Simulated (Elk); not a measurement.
## Convergence study of the basis cutoff for LiI (I4mm, 2 atoms in the cell)

```
CELL_PARAMETERS angstrom
      0.00000     3.02505     3.02505
      3.02505     0.00000     3.02505
      3.02505     3.02505     0.00000
ATOMIC_POSITIONS crystal
  Li 0.00826 0.00826 0.99174
  I  0.50000 0.50000 0.50000
```

Method: PBE, all-electron FP-LAPW, Elk's shipped species files, APW+lo basis with extra local orbitals run with Elk 10.2.4.

Base settings: xctype = 20; rgkmax = 7.5; stype = 3; swidth = 0.00183747 Ha; ngridk = 3 3 3; gmaxvr = 14 1/bohr; nxlo = 2; lorbcnd = true; lmaxi = 3.

The mesh stays at the base's, so the ladder's end is converged at best in this setting alone.

Only quantities that move along the ladder and can be compared are tabulated; the gap is left out on so coarse a mesh.

Core times come from one kind of shared machine, to one figure; runs under 30 s give none.

The starting cell has typed, rounded lattice constants, without a prior relaxation at this level. Its lattice was rescaled by up to half a per cent. One atom was moved a little off its site on purpose. Values depend on the basis (sphere radii, cutoffs, local orbitals), which need not be converged.

| rgkmax | free energy less the last step's (meV/atom) | core time / last (rough) |
|---|---|---|
| 4.44 | 619.55 | – |
| 4.74 | 429.85 | – |
| 5.03 | 271.07 | – |
| 5.3 | 190.08 | – |
| 5.56 | 139.84 | – |
| 5.81 | 99.28 | – |
| 6.27 | 55.76 | – |
| 6.71 | 25.78 | – |
| 7.12 | 14.07 | – |
| 7.5 | 8.33 | – |
| 7.87 | 4.56 | – |
| 8.22 | 2.70 | 0.2 |
| 8.71 | 1.22 | – |
| 9.19 | 0.73 | 0.2 |
| 9.92 | 0.46 | 0.4 |
| 10.61 | 0.18 | 0.5 |
| 11.62 | 0.00 | 1 |

Coarsest rgkmax that holds the free energy within 1 meV/atom of the last step, with all finer ones: 9.19, at about 0.2 of the last step's time; the step before is off by 1.2 meV/atom.
